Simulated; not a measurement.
The slab is MgO(100), 3x3 primitive surface cells, 3 layers, lowest layer fixed; cell 8.9 x 8.9 Å; about 4 Å thick over its heavy atoms, 18 atoms held. Computed with PBE-D3(BJ) (plane waves to 420 eV, PAW). Sampling: 1x1x1 k points. The slab states were run without spin polarisation. Slab thickness, cell and mesh are as stated and are not converged limits. All energies are electronic energies at 0 K, without vibrations. Relaxed states are local minima reached from one prepared geometry each.

Two relaxed structures of one slab with its adsorbate; only the atoms around the adsorbate and the sites involved are listed, not the whole cell. First:

```
atom     x (Å)   y (Å)  z (Å)
------  ------  ------  -----
Mg(0)    0.005   8.918  5.236
O(1)     1.491  10.404  5.287
O(2)     0.005   8.918  3.143
Mg(3)    1.494  10.406  3.143
Mg(4)    0.006   8.918  1.049
Mg(6)    0.005  11.895  5.235
O(7)     1.491  13.384  5.278
O(8)     0.005  11.893  3.143
Mg(9)    1.493  13.380  3.143
Mg(12)   0.006   5.942  5.235
O(13)    1.493   7.431  5.286
O(14)    0.005   5.944  3.142
Mg(15)   1.493   7.430  3.142
Mg(16)   0.006   5.943  1.049
O(17)    1.493   7.430  1.000
Mg(18)   2.982   8.918  5.235
O(19)    4.470  10.404  5.281
O(20)    2.980   8.918  3.143
Mg(21)   4.468  10.406  3.144
Mg(22)   2.981   8.918  1.049
Mg(24)   2.980  11.894  5.248
O(25)    4.471  13.383  5.286
O(26)    2.981  11.893  3.145
Mg(27)   4.468  13.380  3.143
Mg(28)   2.981  11.893  1.049
Mg(30)   2.979   5.943  5.235
O(31)    4.468   7.430  5.286
O(32)    2.981   5.943  3.142
Mg(33)   4.468   7.430  3.142
Mg(34)   2.981   5.943  1.049
Mg(42)   5.956  11.892  5.235
O(44)    5.956  11.894  3.143
O(49)   -1.482   7.430  5.285
Mg(51)  -1.482   7.430  3.142
C(a0)    2.869  12.041  8.292
H(a1)    2.335  11.287  7.698
H(a2)    2.145  12.764  8.682
H(a3)    3.608  12.570  7.675
H(a4)    3.386  11.542  9.120
```

Second:

```
atom     x (Å)   y (Å)  z (Å)
------  ------  ------  -----
Mg(0)   -0.069   8.995  5.238
O(1)     1.460  10.344  5.260
O(2)     0.025   8.885  3.168
Mg(3)    1.519  10.436  3.177
Mg(4)    0.006   8.918  1.049
Mg(6)    0.032  11.892  5.262
O(7)     1.463  13.442  5.267
O(8)     0.002  11.894  3.148
Mg(9)    1.519  13.350  3.178
Mg(12)  -0.069   5.865  5.240
O(13)    1.489   7.431  5.707
O(14)    0.026   5.975  3.169
Mg(15)   1.493   7.431  3.021
Mg(16)   0.006   5.943  1.049
O(17)    1.493   7.430  1.000
Mg(18)   3.053   9.023  5.258
O(19)    4.514  10.391  5.250
O(20)    2.954   8.884  3.176
Mg(21)   4.453  10.442  3.164
Mg(22)   2.981   8.918  1.049
Mg(24)   2.991  11.890  5.746
O(25)    4.511  13.394  5.257
O(26)    2.980  11.894  3.102
Mg(27)   4.453  13.344  3.165
Mg(28)   2.981  11.893  1.049
Mg(30)   3.053   5.842  5.254
O(31)    4.438   7.430  5.295
O(32)    2.954   5.976  3.176
Mg(33)   4.470   7.431  3.156
Mg(34)   2.981   5.943  1.049
Mg(42)   5.940  11.892  5.254
O(44)    5.964  11.894  3.133
O(49)   -1.460   7.430  5.295
Mg(51)  -1.489   7.430  3.145
C(a0)    2.904  11.808  7.915
H(a1)    1.501   7.430  6.680
H(a2)    1.928  12.120  8.332
H(a3)    3.659  12.446  8.411
H(a4)    3.080  10.788  8.305
```

### Question
Which bonds form, break or change markedly between them, and what is the energy change?

### Answer
```json
[
 {"pair": "O(13)-Mg(15)", "first (Å)": "2.14", "second (Å)": "2.69", "change": "loosens but stays in contact"},
 {"pair": "O(13)-H(a1)", "first (Å)": "4.63", "second (Å)": "0.97", "change": "forms"},
 {"pair": "Mg(24)-O(26)", "first (Å)": "2.10", "second (Å)": "2.64", "change": "loosens but stays in contact"},
 {"pair": "Mg(24)-C(a0)", "first (Å)": "3.05", "second (Å)": "2.17", "change": "forms"},
 {"pair": "C(a0)-H(a1)", "first (Å)": "1.10", "second (Å)": "4.76", "change": "breaks"}
]
```
Energy change +2.34 eV.
